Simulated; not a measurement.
A structure of hexagonal La2O3 strained to zinc-blende GaAs (strained as in a stack) off equilibrium:

```yaml
crystal:
  lattice:
    - [4.06279, 0.00000, 0.00000]
    - [-2.03140, 3.51848, 0.00000]
    - [0.00000, 0.00000, 6.09162]
  atoms:
    - { symbol: La, position: [0.33333, 0.66667, 0.24737] }
    - { symbol: La, position: [0.66667, 0.33333, 0.75263] }
    - { symbol: O, position: [0.00000, 0.00000, 0.00000] }
    - { symbol: O, position: [0.33333, 0.66667, 0.64531] }
    - { symbol: O, position: [0.66667, 0.33333, 0.35469] }
```

Calculation: PBE (plane waves to 420 eV, PAW). Scalar-relativistic, without spin–orbit coupling. Its k-point mesh 8×8×5, Fermi–Dirac width 0.01 eV.

Q: What forces act on the atoms (eV/Å, in the order given), and what is the pressure?

A: 
```csv
atom,Fx,Fy,Fz
La1,0.000,0.000,0.238
La2,0.000,0.000,-0.238
O3,0.000,0.000,0.000
O4,0.000,0.000,0.108
O5,0.000,0.000,-0.108
```

Pressure: -5.98 GPa.
